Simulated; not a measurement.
Base system: ZrSi$_{2}$ (space group Cmcm, No. 63; a = 3.704 Å, b = 14.792 Å, c = 3.679 Å). Axes: x, y, z lie along a, b, c of the conventional cell.

Calculations: plane-wave PAW DFT at the PBE level (unnamed code 420 eV), no spin-orbit coupling.

Strains are applied to the cell and any free atomic positions relax; under biaxial strain the out-of-plane vector relaxes too.

One change was made to it. Results:

The energy goes up by 32 meV/atom; the pressure (mean of the normal stresses, compression positive) goes from zero to 7.4 GPa; the band gap is still zero.

### Question
Which change produced these results?
A. biaxial strain −2.12 %, plane normal [001], relaxed out of plane
B. strain tensor (xx, yy, zz, yz, xz, xy) = (−2.33, +0.22, +0.47, +1.33, +0.25, −1.39) %
C. isotropic strain +4.61 %
D. tensor shear ε_xy = +1.32 %
E. uniaxial strain ε_zz = −4.50 %

### Answer
E, uniaxial strain ε_zz = −4.50 %. For comparison, the energy relative to the base in the other runs: tensor shear ε_xy = +1.32 % gives +4.0 meV/atom; isotropic strain +4.61 % gives +111 meV/atom; strain tensor (xx, yy, zz, yz, xz, xy) = (−2.33, +0.22, +0.47, +1.33, +0.25, −1.39) % gives +15 meV/atom; biaxial strain −2.12 %, plane normal [001], relaxed out of plane gives +12 meV/atom.

Without a gap, meshes like the base's 13×13×13 leave anisotropic stresses uncertain by several tenths of a GPa, and small strain energies with them. Stability against distortions was not tested. All final runs are without spin polarisation.
